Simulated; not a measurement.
Unnamed-code run on KCl (Fm-3m, 2 atoms in the cell): self-consistent single point.

Method of the run: HSE06, default PAW files made with PBE (plane waves; the unnamed code).

```
CELL_PARAMETERS angstrom
      0.00000     3.14187     3.14187
      3.14187     0.00000     3.14187
      3.14187     3.14187     0.00000
ATOMIC_POSITIONS crystal
  K  0.00000 0.00000 0.00000
  Cl 0.50000 0.50000 0.50000
```

Reference input (self-consistent single point, DFT, HSE06, plane waves, default PAW files made with PBE): basis.ecutwfc = 30.9 Ry; kpoints.mp_grid.grid = 8 8 8; hamiltonian.xc = hse06; hamiltonian.pseudopotentials = {kind: paw} (the program's default PAW files); scf.occupations.method = fixed. This run's input differs from it in these lines:

Unnamed-code input:
```diff
@@ -13,3 +13,4 @@
   mp_grid:
-    grid: [8, 8, 8]
+    grid: [6, 6, 6]
+    shift: [0.5, 0.5, 0.5]
 hamiltonian:
```

The program printed (abridged):

```
   [... inner SCF lines left out ...]
SCF 1 stopped early in 2 iterations: F = -2621.217326 eV  dr2 = 9.73e-6
Functional: x = pbe(κ = 0.804, μ = 0.2195149727645171) + 0.25 (exact − pbe) at short range (hse, ω = 0.20786987370883472 Å⁻¹), c = pbe(β = 0.06672455060314922); HSE06 as pw.x's `hse` composes it (authors' and Libxc's form: `xc: wpbeh`)
Exchange kernel: α = 0.2500, screened, ω = 0.2079 Å⁻¹, Wigner–Seitz truncation, v(0) = 1046.8773 eV·Å³, q-mesh 6×6×6, nearest image of the exchange supercell L = 26.66 Å, pair-density grid 18×18×18, without the augmentation charges, whose exchange [...]
SCF 2 stopped early in 4 iterations: F = -2622.887654 eV  dr2 = 1.50e-6
hybrid outer 1: dexx = +1.730e-3 eV, tail = 6.69e-6 eV
Exchange kernel: α = 0.2500, screened, ω = 0.2079 Å⁻¹, Wigner–Seitz truncation, v(0) = 1046.8773 eV·Å³, q-mesh 6×6×6, nearest image of the exchange supercell L = 26.66 Å, pair-density grid 18×18×18, without the augmentation charges, whose exchange [...]
SCF 3 converged in 4 iterations: F = -2622.887680 eV  dr2 = 3.92e-10
hybrid outer 2: dexx = +2.426e-7 eV, tail = 3.30e-9 eV, Δε = 1.26e-3 eV (about 2.96e-5 eV left of the loop's levels)
hybrid SCF converged: 2 outer / 8 inner (+2 warm-up), last move |dexx| = 2.43e-7 eV, tail = 3.30e-9 eV
Stability not checked (fock_operator)
Free energy (F): -2622.887680 eV
Frozen-core exchange: fock
Internal energy: -2622.887680 eV  (E = F + TS)
E sigma→0 (E₀):  -2622.887680 eV
Fermi energy:    -0.127983 eV
--- Forces (eV/Å), atoms counted from 1 ---
  atom   1  K     -0.00000000     0.00000000    -0.00000000
  atom   2  Cl     0.00000000     0.00000000     0.00000000
--- Stress (GPa, compression-positive) ---
        0.536747      -0.000005      -0.000005
       -0.000005       0.536747      -0.000005
       -0.000005      -0.000005       0.536747
  P = ⅓ Tr σ = 0.5367 GPa (5.367 kbar)
  The stress holds the Pulay correction. Without it, at fixed plane waves, as pw.x and ABINIT print it: P = 0.5332 GPa
```

The run converged, with 10 iterations in all over 3 SCF loops. Against the reference run the free energy stays essentially unchanged (within 1 meV/atom), the pressure stays at 0.54 GPa and the gap on the mesh goes from 6.516 to 6.715 eV.

The starting cell comes from a database of computed structures (which also holds hypothetical and non-ambient phases and stackings), without a prior relaxation at this level. The unnamed code's pressure includes its estimate of the finite-basis (Pulay) stress. The shifted mesh leaves out Γ, where the reference run has both band edges, so the gap read on it is too large. The change comes from the sampling of the levels, not from a different electronic state.

The mesh has a lower symmetry than the crystal, so small forces and shears that the space group forbids can appear.

Cost on one core of a shared machine: roughly 40 s.
